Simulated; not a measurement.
Consider the surface energy of the Zr(0001) slab, the mean of its two faces. Reaction: 6 Zr (hcp) → cell A.

Cell A: a slab of Zr (hcp, P6₃/mmc) cut along (0001), 6 atoms, hexagonal cell of 3.23 Å (9.0 Å²), symmetry P-3m1, 12.7 Å thick under 16 Å of vacuum, in-plane vectors held at the crystal's; planes from bottom to top: Zr × 6; all atoms within 0.5 Å of the crystal's sites, so no reconstruction; spin state with PBE: run without spin, k-point mesh 16×16×1.
```xyz
6
Lattice="3.2306 0.0000 0.0000 -1.6153 2.7978 0.0000 0.0000 0.0000 28.9103" Properties=species:S:1:pos:R:3 pbc="T T T"
Zr     0.0000     0.0000     8.0871
Zr     0.0000     1.8652    10.5248
Zr     0.0000     0.0000    13.1589
Zr     0.0000     1.8652    15.7513
Zr     0.0000     0.0000    18.3855
Zr     0.0000     1.8652    20.8232
```

Reference: Zr (hcp, P6₃/mmc), 2 atoms in the cell, a perfect crystal on lattice vectors that match the other cells', k-point mesh 16×16×9 on the run's own vectors.

All numbers come from an electronic-structure code, plane waves with PAW, the program's default PAW set, cutoff 420 eV, 500 eV for r2SCAN. The structures are at rest with PBE, within the held lattices; other levels are single points on them. Neutral cells; Fermi-Dirac smearing of at most 0.10 eV in the solids, energies taken to zero width. The lattices are those relaxed with PBE, so at other levels the solids can be strained, which adds to the spread. A dispersion term (D3(BJ), or D4 for r2SCAN) was computed beside these levels and is taken off wherever the name lacks it. Static lattices, no vibrational contributions. Cells are local rest points, mostly with their start's symmetry. No correction for cell size.

What is the computed value (r2SCAN)?

1.77 J/m², for 6 Zr (hcp) → cell A.

List the value at PBE+D3(BJ) and r2SCAN+D4 and say how far these two and r2SCAN part.


```json
[
 {"Functional": "PBE+D3(BJ)", "value (J/m²)": "2.07", "less r2SCAN": "0.30"},
 {"Functional": "r2SCAN+D4", "value (J/m²)": "1.84", "less r2SCAN": "0.07"}
]
```

These three levels span 0.30 J/m², from r2SCAN (1.77) to PBE+D3(BJ) (2.07).
